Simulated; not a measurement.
Start of a relaxation of (Ge)6/(GaAs)4 zinc blende (110) superlattice on InP:

```
CELL_PARAMETERS angstrom
      4.21475     0.00000     0.00000
      0.00000     5.95575     0.00000
      0.00000     0.00000    19.84751
ATOMIC_POSITIONS crystal
  Ge 0.00000 0.00000 0.00000
  Ge 0.50000 0.25000 0.00000
  Ge 0.50000 0.50000 0.10012
  Ge 0.00000 0.75000 0.10012
  Ge 0.00000 0.00000 0.20024
  Ge 0.50000 0.25000 0.20024
  Ge 0.50000 0.50000 0.30036
  Ge 0.00000 0.75000 0.30036
  Ge 0.00000 0.00000 0.40048
  Ge 0.50000 0.25000 0.40048
  Ge 0.50000 0.50000 0.50061
  Ge 0.00000 0.75000 0.50061
  Ga 0.00000 0.00000 0.60058
  As 0.50000 0.25000 0.60058
  Ga 0.50000 0.50000 0.70039
  As 0.00000 0.75000 0.70039
  Ga 0.00000 0.00000 0.80021
  As 0.50000 0.25000 0.80021
  Ga 0.50000 0.50000 0.90003
  As 0.00000 0.75000 0.90003
```

The numbers are results of PBE (plane waves to 420 eV, PAW), not measurements. Spin–orbit coupling is left out. Its k-point mesh 7×5×2, Fermi–Dirac width 0.01 eV.

Held fixed: cell quantities a, b, angles; free forces relaxed under 0.02 eV/Å.

Question: What does it relax into, and how much energy is released?

Answer: The energy falls by 0.124 eV, and the end has space group Pmn2_1, which the start had and the run cannot lower.

```
CELL_PARAMETERS angstrom
      4.21475     0.00000     0.00000
      0.00000     5.95575     0.00000
      0.00000     0.00000    20.08449
ATOMIC_POSITIONS crystal
  Ge 0.00000 0.00098 0.00144
  Ge 0.50000 0.24471 0.99889
  Ge 0.50000 0.49231 0.10032
  Ge 0.00000 0.73657 0.09990
  Ge 0.00000 0.99462 0.19968
  Ge 0.50000 0.23889 0.20079
  Ge 0.50000 0.49462 0.30093
  Ge 0.00000 0.73889 0.29982
  Ge 0.00000 0.99231 0.40029
  Ge 0.50000 0.23657 0.40071
  Ge 0.50000 0.50098 0.49916
  Ge 0.00000 0.74471 0.50171
  Ga 0.00000 0.00821 0.59950
  As 0.50000 0.25562 0.60114
  Ga 0.50000 0.51756 0.70014
  As 0.00000 0.76054 0.70119
  Ga 0.00000 0.01756 0.80046
  As 0.50000 0.26054 0.79942
  Ga 0.50000 0.50821 0.90110
  As 0.00000 0.75562 0.89947
```
